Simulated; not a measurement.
An input (plane-wave PAW DFT at the PBE level (420 eV), no spin-orbit coupling):

Input:
```yaml
crystal:
  lattice:
    - [3.8390558473, 0, 0]
    - [0, 3.8390558473, 0]
    - [0, 0, 4.7814871991]
  atoms:
    - { symbol: Ti, position: [0.5, 0.5, 0.4810718067] }
    - { symbol: Pb, position: [0, 0, 0.0400820733] }
    - { symbol: O, position: [0.5, 0.5, 0.8449672827] }
    - { symbol: O, position: [0.5, 0, 0.3699394186] }
    - { symbol: O, position: [0, 0.5, 0.3699394186] }
basis: { ecutwfc: 420, ecutrho_ratio: 4, xc_grid: 2, fft_grid_basis: typed }
kpoints: { mp_grid: { grid: [9, 9, 7] } }
hamiltonian:
  xc: pbe
  dispersion: none
  pseudopotentials: { kind: paw }
scf: { occupations: { method: fermi_dirac, width: 0.05 }, convergence: { dr2_threshold: 0.0000000005 } }
output: { forces: true, stress: true }
```

Which symmetry and how many k-points will the program report, and about how many plane waves at Γ?

Space group P4mm (ITA 99) with 8 operations, k-points 60 of 567, and 1383 plane waves at Γ.

Whether these cells are dynamically stable was not tested. The final runs are not spin-polarised. The cell is PbTiO3 (space group P4mm, No. 99).
